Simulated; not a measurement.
## A computed series for KZnF3: response to strain

The reference is KZnF3 in the cubic perovskite structure (space group Pm-3m, No. 221; a = 4.052 Å). Axes: x, y, z lie along the cube axes.

Strains are applied to the cell and any free atomic positions relax; under biaxial strain the out-of-plane vector relaxes too.

Level of theory: PBEsol (plane waves to 420 eV, PAW, no spin-orbit coupling).

Notes on the quantities. energy relative to the base: free energy F.

```csv
variant,out-of-plane strain,energy relative to the base,band gap
base,–,0 meV/atom,3.71 eV
"biaxial strain −2.50 %, plane normal [111], relaxed out of plane",+2.43 %,+7.0 meV/atom,3.77 eV
"biaxial strain −2.00 %, plane normal [111], relaxed out of plane",+1.93 %,+4.4 meV/atom,3.76 eV
"biaxial strain −1.50 %, plane normal [111], relaxed out of plane",+1.44 %,+2.5 meV/atom,3.75 eV
"biaxial strain −1.00 %, plane normal [111], relaxed out of plane",+0.95 %,+1.2 meV/atom,3.73 eV
"biaxial strain −0.50 %, plane normal [111], relaxed out of plane",+0.47 %,+0.3 meV/atom,3.72 eV
```

Stability against distortions was not tested. Many cubic perovskites are stable only at high temperature; tilts and polar distortions were not tested.

The program is a first-principles code.
